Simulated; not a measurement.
## TiN: response to strain

Start from TiN in the rock salt structure (space group Fm-3m, No. 225; a = 4.233 Å; relaxed with 0.1 eV smearing). Axes: x, y, z lie along the cube axes.

Strains are applied to the cell and any free atomic positions relax; under biaxial strain the out-of-plane vector relaxes too; under stress the whole cell relaxes.

Method: r2SCAN, PAW, 500 eV (no spin-orbit coupling).

Notes on the quantities. energy relative to the base: free energy F.

| change | volume per atom | energy relative to the base | space group |
|---|---|---|---|
| base | 9.48 Å³ | 0 meV/atom | Fm-3m (No. 225) |
| biaxial strain −4.81 %, plane normal [001], relaxed out of plane | 8.78 Å³ | +115 meV/atom | I4/mmm (No. 139) |
| isotropic strain −1.33 % | 9.11 Å³ | +15 meV/atom | Fm-3m (No. 225) |
| uniaxial strain ε_zz = +1.11 % | 9.59 Å³ | +2.1 meV/atom | I4/mmm (No. 139) |
| uniaxial stress, 5 GPa tension along x | 9.54 Å³ | +1.4 meV/atom | I4/mmm (No. 139) |
| uniaxial stress, 8 GPa compression along x | 9.40 Å³ | +3.0 meV/atom | I4/mmm (No. 139) |

Beyond what the load breaks, stability against distortions was not tested. The final runs are not spin-polarised. An odd electron count without spin: TiN.
